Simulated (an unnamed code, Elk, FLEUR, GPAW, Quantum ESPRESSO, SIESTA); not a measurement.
## Code comparison for NiO (Fm-3m, 4 atoms in the cell)

Self-consistent single point, at a second geometry (lattice scaled by 0.98). First geometry:

```yaml
crystal:
  lattice:
    - [4.18000, 2.09000, 2.09000]
    - [2.09000, 4.18000, 2.09000]
    - [2.09000, 2.09000, 4.18000]
  atoms:
    - { symbol: Ni, position: [0.00000, 0.00000, 0.00000], spin: 2.0 }
    - { symbol: Ni, position: [0.50000, 0.50000, 0.50000], spin: -2.0 }
    - { symbol: O, position: [0.25000, 0.25000, 0.25000] }
    - { symbol: O, position: [0.75000, 0.75000, 0.75000] }
```
(The spins are starting values, not results.)

Shared settings, as the unnamed code writes them: kpoints.mp_grid.grid = 6 6 6; scf.occupations.method = fermi_dirac; scf.occupations.width = 0.02 eV. Potentials and cutoffs stand in the table.

| code | model | ΔF from the first geometry (meV/atom) | gap on the mesh (eV) | cutoff |
|---|---|---|---|---|
| FLEUR | PBE, all-electron FLAPW (FLEUR), scalar-relativistic valence | 32.4 | 1.005 | Kmax 4.6 1/bohr |
| GPAW | PBE, GPAW PAW datasets PBE (gpaw-data 1.0.1) | – | 1.027 | 900 eV |
| Quantum ESPRESSO | PBE, PSlibrary PAW (PBE) pseudopotentials | 30.8 | 1.025 | 55 Ry |
| SIESTA | GGA PBE, numerical atomic orbitals DZP, PseudoDojo PBE standard norm-conserving potentials (rewritten from UPF to PSML) | 7.1 | 1.039 | grid 400 Ry |
| Elk | PBE, all-electron FP-LAPW, Elk's shipped species files, APW+lo basis with extra local orbitals | – | 1.008 | rgkmax 8 |
| unnamed code | PBE, default PAW files | 27.9 | 1.028 | 420 eV |

A dash marks a value that a program does not give, or that is left out as unsure.

Gaps are read on the mesh.

On the unnamed code's run: the magnetic order is the one reached from the typed start; others were not searched systematically.

The spread over the programs that give each value: gap on the mesh within 0.034 eV.

SIESTA uses small atom-centred bases, whose incompleteness enters pressures, forces and empty levels differently from a plane-wave cutoff. FLEUR and Elk treat all electrons, but the usual bases taken here (sphere radii, linearisation, local orbitals, empty states) were not tested for convergence, so the values are no reference for the others. In the pressure, SIESTA (by 5.87) lies more than 1 GPa from the median of the plane-wave programs.

The starting cell has typed, rounded lattice constants, without a prior relaxation at this level. For this run, on top of that: lattice scaled by 0.98.

Keys are those of the unnamed code.
